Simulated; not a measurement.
**Ge2Sb2Te5: pressure series**

Consider Ge$_{2}$Sb$_{2}$Te$_{5}$ (Kooi stacking, with Ge inside the layer block and Sb next to the van der Waals gap; space group P-3m1, No. 164; a = 4.267 Å, c = 17.621 Å).

Cell and atoms are relaxed at each pressure.

Level of theory: r2SCAN, PAW, 500 eV (no spin-orbit coupling), earlier PAW set.

Computed cases, in order: 0 GPa (base); pressure 0.9 GPa; pressure 2.1 GPa; pressure 4.5 GPa; pressure 9 GPa; pressure 15 GPa; pressure 22.5 GPa; pressure 30 GPa.

Between which two neighbouring cases does the band gap open or close?

Between pressure 2.1 GPa (0.15 eV) and pressure 4.5 GPa (zero). The whole series: 0 GPa (base): 0.52 eV; pressure 0.9 GPa: 0.35 eV; pressure 2.1 GPa: 0.15 eV; pressure 4.5 GPa: zero; pressure 9 GPa: zero; pressure 15 GPa: zero; pressure 22.5 GPa: zero; pressure 30 GPa: zero.

A case with no gap was solved on a k-mesh chosen for an insulator, which is coarse for it. Spin-orbit coupling, missing from the scalar runs, can matter with Sb and Te. Load acts through the strain it causes; cell and atoms are relaxed under it. Whether these cells are dynamically stable was not tested. No other phases were tried under pressure. All final runs are without spin polarisation. The zero or small gap of Ge2Sb2Te5 under pressure 2.1 GPa, Ge2Sb2Te5 under pressure 4.5 GPa, Ge2Sb2Te5 under pressure 9 GPa and Ge2Sb2Te5 under pressure 15 GPa can change with the level of theory.
